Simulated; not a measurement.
Start of a relaxation of Hf-slab on WS2 (a run towards one local minimum of the spacing) (WS2 trigonal-prismatic (1H); facing atoms over hollows or bridges; layers strained to one cell):

```
CELL_PARAMETERS angstrom
      3.15936     0.00000     0.00000
     -1.57968     2.73608     0.00000
      0.00000     0.00000    31.54000
ATOMIC_POSITIONS crystal
  S  0.66667 0.33333 0.28535
  W  0.33333 0.66667 0.33513
  S  0.66667 0.33333 0.38491
  Hf 0.33333 0.66667 0.47685
  Hf 0.66667 0.33333 0.55612
  Hf 0.33333 0.66667 0.63538
  Hf 0.66667 0.33333 0.71465
```

The numbers are results of PBE (plane waves to 420 eV, PAW), not measurements. Spin–orbit coupling is left out. Its k-point mesh 15×15×1, Fermi–Dirac width 0.05 eV. A dipole correction is on.

Without a dispersion term the force test is met over a range of spacings. Held fixed: the whole cell; x and y of atoms 6, 7 are held; free forces relaxed under 0.012 eV/Å.

Q: What does it relax into, and how much energy is released?

A: The energy falls by 0.650 eV, and the end has space group P3m1, which the start had and the run cannot lower; the largest move of an atom within the cell is 0.602 Å (S3).

```
CELL_PARAMETERS angstrom
      3.15936     0.00000     0.00000
     -1.57968     2.73608     0.00000
      0.00000     0.00000    31.54000
ATOMIC_POSITIONS crystal
  S  0.66667 0.33333 0.30027
  W  0.33333 0.66667 0.34994
  S  0.66667 0.33333 0.40400
  Hf 0.33333 0.66667 0.46258
  Hf 0.66667 0.33333 0.54237
  Hf 0.33333 0.66667 0.62672
  Hf 0.66667 0.33333 0.70252
```
